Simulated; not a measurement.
A computed series for SiC: response to strain

The parent structure is SiC in the zinc blende structure (space group F-43m, No. 216; a = 4.380 Å). Axes: x, y, z lie along the cube axes.

Strains are applied to the cell and any free atomic positions relax; under biaxial strain the out-of-plane vector relaxes too; under stress the whole cell relaxes.

Level of theory: PBE/PAW, no spin-orbit coupling, earlier PAW set.

| change | shortest interatomic distance | band gap | gap character | smallest direct gap |
|---|---|---|---|---|
| base | 189.6 pm | 1.37 eV | – | 4.53 eV |
| biaxial strain −3.17 %, plane normal [001], relaxed out of plane | 187.0 pm | 1.05 eV | indirect, Γ → X | 4.53 eV |
| biaxial strain +3.07 %, plane normal [001], relaxed out of plane | 192.2 pm | 0.91 eV | indirect, Γ → M | 4.43 eV |
| uniaxial strain ε_xx = −5.14 % | 186.5 pm | 0.79 eV | indirect, Γ → M | 4.53 eV |
| uniaxial strain ε_xx = +1.81 % | 190.8 pm | 1.30 eV | indirect, Γ → X | 4.50 eV |
| uniaxial strain ε_zz = −2.39 % | 188.1 pm | 1.10 eV | indirect, Γ → M | 4.53 eV |
| uniaxial strain ε_zz = +0.97 % | 190.3 pm | 1.33 eV | indirect, Γ → X | 4.51 eV |
| tensor shear ε_xy = +3.31 % | 187.1 pm | 0.83 eV | indirect, Γ → X | 3.73 eV |
| tensor shear ε_yz = +0.66 % | 189.1 pm | 1.30 eV | indirect, Γ → X | 4.41 eV |
| uniaxial stress, 1 GPa tension along z | 189.7 pm | 1.35 eV | indirect, Γ → X | 4.53 eV |

Beyond what the load breaks, stability against distortions was not tested. Labels are those of the standard path for the cell's own space group.
